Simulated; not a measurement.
Subject: the energy of configuration A over configuration B. The value is E(A) − E(B).

Cell A: a periodic stack of composition Mg8Ga16Si8N32, 4.44 g/cm³, strained in plane, with a, b and their angle held at those of GaN (wurtzite, P6₃mc); spin state with PBE: run without spin, k-point mesh 4×4×1.
```xyz
64
Lattice="6.4367 0.0000 0.0000 0.0000 5.5744 -0.0077 0.0000 -0.0288 20.6519" Properties=species:S:1:pos:R:3 pbc="T T T"
Si     0.0101     1.7951    20.6375
Ga     1.6083     0.9231     2.5525
N      0.0068     1.8539     1.7809
N      1.5920     0.9160     4.4826
Si     1.5991     4.5823    20.6336
Ga     0.0009     3.7103     2.5486
N      1.6024     4.6411     1.7770
N      0.0172     3.7032     4.4787
Ga     0.0031     1.8602     5.2066
Ga     1.6272     0.9599     7.6555
N      0.0422     1.9018     7.1626
N      1.7180     1.0192     9.7736
Ga     1.6061     4.6474     5.2028
Ga    -0.0180     3.7471     7.6517
N      1.5670     4.6890     7.1587
N      6.3279     3.8064     9.7698
Ga     6.4523     1.9040    10.4067
Si     1.6268     1.0225    12.9519
N      0.1997     2.0506    12.4153
N      1.7853     1.0930    14.6642
Ga     1.5937     4.6912    10.4028
Si    -0.0176     3.8097    12.9481
N      1.4095     4.8378    12.4115
N      6.2606     3.8802    14.6604
Mg     6.3824     1.8518    15.4272
Ga     1.5537     0.8872    17.8938
N      0.0362     1.8713    17.4399
N      1.4786     0.7935    20.1329
Mg     1.6635     4.6389    15.4234
Ga     6.4922     3.6744    17.8900
N      1.5730     4.6585    17.4361
N      0.1306     3.5807    20.1291
Ga     3.2183     1.8610    20.6500
Ga     4.8292     0.9296     2.5784
N      3.2160     1.8563     1.9356
N      4.8426     0.9423     4.5060
Ga     4.8276     4.6482    20.6462
Ga     3.2168     3.7168     2.5745
N      4.8300     4.6435     1.9318
N      3.2034     3.7295     4.5021
Ga     3.2134     1.8578     5.1938
Mg     4.8190     0.9044     7.7329
N      3.1829     1.8178     7.0917
N      4.7006     0.8031    10.0056
Ga     4.8325     4.6450     5.1900
Mg     3.2269     3.6916     7.7291
N      4.8630     4.6050     7.0879
N      3.3453     3.5903    10.0018
Si     3.2055     1.7843    10.4455
Mg     4.8271     0.8798    12.9098
N      3.0429     1.6933    12.1694
N      4.6030     0.6982    14.9409
Si     4.8405     4.5715    10.4416
Mg     3.2189     3.6670    12.9060
N      5.0030     4.4805    12.1656
N      3.4430     3.4854    14.9371
Si     3.2487     1.7679    15.4820
Mg     4.8337     0.8589    17.9112
N      3.1354     1.7320    17.2075
N      4.9468     1.0003    20.0850
Si     4.7972     4.5550    15.4781
Mg     3.2122     3.6461    17.9073
N      4.9105     4.5192    17.2037
N      3.0991     3.7875    20.0812
```

Cell B: a periodic stack of composition Mg8Ga16Si8N32, 4.49 g/cm³, strained in plane, with a, b and their angle held at those of GaN (wurtzite, P6₃mc); spin state with PBE: run without spin, k-point mesh 4×4×1.
```
CELL_PARAMETERS angstrom
      6.43675     0.00000     0.00000
      0.00000     5.57436     0.01696
      0.00000     0.06371    20.44857
ATOMIC_POSITIONS crystal
  Ga 0.99695 0.33708 0.99353
  Ga 0.24889 0.16827 0.12332
  N  0.00263 0.33824 0.09061
  N  0.24896 0.16557 0.22055
  Ga 0.25305 0.83708 0.99353
  Ga 0.00111 0.66827 0.12332
  N  0.24737 0.83824 0.09061
  N  0.00104 0.66557 0.22055
  Ga 0.99869 0.33147 0.25173
  Ga 0.25429 0.16784 0.37831
  N  0.99702 0.32901 0.34963
  N  0.27379 0.19210 0.47215
  Ga 0.25131 0.83147 0.25173
  Ga 0.99571 0.66784 0.37831
  N  0.25298 0.82901 0.34963
  N  0.97621 0.69210 0.47215
  Mg 0.99895 0.33935 0.50339
  Si 0.25113 0.18362 0.62705
  N  0.02966 0.36827 0.60733
  N  0.28173 0.20115 0.71199
  Mg 0.25105 0.83935 0.50339
  Si 0.99887 0.68362 0.62705
  N  0.22034 0.86827 0.60733
  N  0.96827 0.70115 0.71199
  Mg 0.99898 0.34345 0.74460
  Si 0.24224 0.17504 0.87101
  N  0.03543 0.36948 0.84687
  N  0.25174 0.17447 0.95917
  Mg 0.25102 0.84345 0.74460
  Si 0.00776 0.67504 0.87101
  N  0.21457 0.86948 0.84687
  N  0.99826 0.67447 0.95917
  Ga 0.50437 0.33924 0.99527
  Ga 0.75146 0.16864 0.12140
  N  0.49793 0.33350 0.09240
  N  0.75138 0.16731 0.21855
  Ga 0.74563 0.83924 0.99527
  Ga 0.49854 0.66864 0.12140
  N  0.75207 0.83350 0.09240
  N  0.49862 0.66731 0.21855
  Ga 0.50152 0.33337 0.24916
  Ga 0.74576 0.15816 0.37891
  N  0.50343 0.33157 0.34568
  N  0.71947 0.13147 0.47944
  Ga 0.74848 0.83337 0.24916
  Ga 0.50424 0.65816 0.37891
  N  0.74657 0.83157 0.34568
  N  0.53053 0.63147 0.47944
  Si 0.49656 0.31450 0.50391
  Mg 0.75255 0.15738 0.62646
  N  0.47625 0.30461 0.58975
  N  0.71924 0.13120 0.73024
  Si 0.75344 0.81450 0.50391
  Mg 0.49745 0.65738 0.62646
  N  0.77375 0.80461 0.58975
  N  0.53076 0.63120 0.73024
  Si 0.50036 0.31677 0.75153
  Mg 0.75806 0.16167 0.86652
  N  0.46891 0.29637 0.83667
  N  0.75003 0.16984 0.96686
  Si 0.74964 0.81677 0.75153
  Mg 0.49194 0.66167 0.86652
  N  0.78109 0.79637 0.83667
  N  0.49997 0.66984 0.96686
```

Plane-wave PAW calculations with the program, its default PAW set, cutoff 420 eV, 500 eV for r2SCAN. The structures are at rest with PBE, within the held lattices; other levels are single points on them. HSE06 runs on coarser k-point meshes, mended by the PBE difference between the two meshes. Neutral cells; Fermi-Dirac smearing of at most 0.05 eV in the solids, energies taken to zero width. The lattices are those relaxed with PBE or held as stated, so at other levels the solids can be strained, which adds to the spread. Larger cells are relaxed from a start prepared with the learned potential CHGNet, on a coarser mesh till forces fall under 0.03 eV/Å, which some starts already meet. A dispersion term (D3(BJ), or D4 for r2SCAN) was computed beside these levels and is taken off wherever the name lacks it. The PAW files were made for PBE and serve at the other functionals too. Space groups of crystals are read within 0.01 Å. Nuclei at rest; no vibrational terms. The structures are the rest points that the relaxations reached, not proven lowest. Values are for these cell sizes. Cell A has symmetry Pc within 0.02 Å and got no random move, so less symmetric positions, which may lie lower, weren't tried. Cell B has symmetry Pc within 0.02 Å and got no random move, so less symmetric positions, which may lie lower, weren't tried.

Q: What value does HSE06 give?

A: 5.54 eV for A less B, so B lies lower.

Q: How does the value move with the functional?

A: 
```tsv
Functional	value (eV)	less HSE06
PBE	5.04	-0.50
r2SCAN	5.47	-0.07
```

The levels shown span 0.50 eV, from PBE (5.04) to HSE06 (5.54).
